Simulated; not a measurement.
Si (Fd-3m), PBE with spin-orbit coupling, rigid bands: band gap 0.56 eV, N_c = 3.10e19 cm⁻³ and N_v = 2.25e19 cm⁻³ at 300 K, conductivity masses of 0.288 mₑ (electrons) and 0.362 mₑ (holes). Take k_BT = 0.02585 eV.

Q: What thermal injection velocity √(2k_BT/πm) limits a ballistic channel?

A: 1.00e7 cm/s for electrons and 8.94e6 cm/s for holes, a ratio of √(m_h/m_e) = 1.12, for dilute carriers.

Q: A film of it is 3 nm thick. Estimate the confinement energies in an infinite well.

A: ħ²π²/(2m t²) = 0.376 eV·nm²/(m/mₑ × t²) gives 145 meV for electrons and 115 meV for holes, so the gap would widen to about 0.82 eV. Finite barriers and nonparabolic bands lower this, and with several valleys or bands the heaviest mass along the normal sets the lowest level, not this average.

Q: Find the intrinsic carrier density and the intrinsic Fermi level.

A: n_i = √(N_c N_v) exp(−E_g/2k_BT) = 2.64e19 × exp(−10.83) = 5.2e14 cm⁻³. The level lies (k_BT/2) ln(N_v/N_c) = -4 meV from mid-gap (positive towards the conduction band). Each 0.1 eV added to the gap lowers n_i by a factor of 6.9.

Rigid, parabolic bands with the computed gap; masses take one relaxation time for all states. Geometry: cell and atoms relaxed with PBEsol.
